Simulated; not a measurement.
Here is the system:

```yaml
crystal:
  lattice:
    - [0.00000, 1.73758, 1.73758]
    - [1.73758, 0.00000, 1.73758]
    - [1.73758, 1.73758, 0.00000]
  atoms:
    - { symbol: Ni, position: [0.00000, 0.00000, 0.00000] }
```

Space group of this cell: Fm-3m, fcc (Cu type). The cell is taken as given; by PBEsol its mean pressure is -2.1 GPa.

Signs of the converged moments (0: under 0.4 μB), in the order of the atoms: +.

Computed with PBEsol (plane waves, PAW).

Varied: the period of the mesh of the couplings. Costs are rough processor-time ratios of whole runs on one shared host; the tightest setting serves as the reference and is not exact either. The collinear order is imposed.

| setting | rough cost against the tightest | mean-field ordering temperature (K) |
|---|---|---|
| 12×12×12 | about 1/20 | 582 |
| 14×14×14 | about 1/10 | 537 |
| 18×18×18 | about 1/3 | 593 |
| 22×22×22 | 1 | 597 |

Task: Which is the loosest setting from which on the mean-field ordering temperature stays within 12 K of the tightest one?

Result: 18×18×18; its cost against the tightest setting's is about 1/3. The loosest setting misses by 15 K.
